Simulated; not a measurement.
Start from ZrO2 (space group P4_2/nmc, No. 137; a = 3.584 Å, c = 5.179 Å).

The change: cell and atoms relaxed at a pressure of 4.5 GPa.

Levels (PAW, earlier PAW set): PBEsol (420 eV, no spin-orbit coupling); PBEsol+SOC (420 eV, noncollinear with spin-orbit coupling).

The geometry is relaxed with PBEsol.

| Quantity | Result |
|---|---|
| PBEsol lowest conduction level above the VBM at special points | Γ 4.01 eV; X 4.46 eV; R 4.60 eV; Z 4.62 eV |
| PBEsol gap character | indirect, A → Γ |
| PBEsol pressure | 4.50 GPa |
| PBEsol width of the top valence band | 0.97 eV |

How does going to PBEsol+SOC change the lowest conduction level above the VBM at special points, gap character, pressure and width of the top valence band?

The lowest conduction level above the VBM at special points changes from Γ 4.01 eV; X 4.46 eV; R 4.60 eV; Z 4.62 eV to Γ 4.01 eV; X 4.46 eV; R 4.59 eV; Z 4.62 eV; the gap character is still indirect, A → Γ; the pressure hardly moves (4.50 GPa against 4.49 GPa); the width of the top valence band stays essentially unchanged (0.97 eV against 0.96 eV).

Single points use the geometry relaxed with PBEsol. The spin-orbit shifts are approximate. Load acts through the strain it causes; cell and atoms are relaxed under it. No phonon test of stability was made. This is not the structure that ZrO2 has at room temperature and ambient pressure.
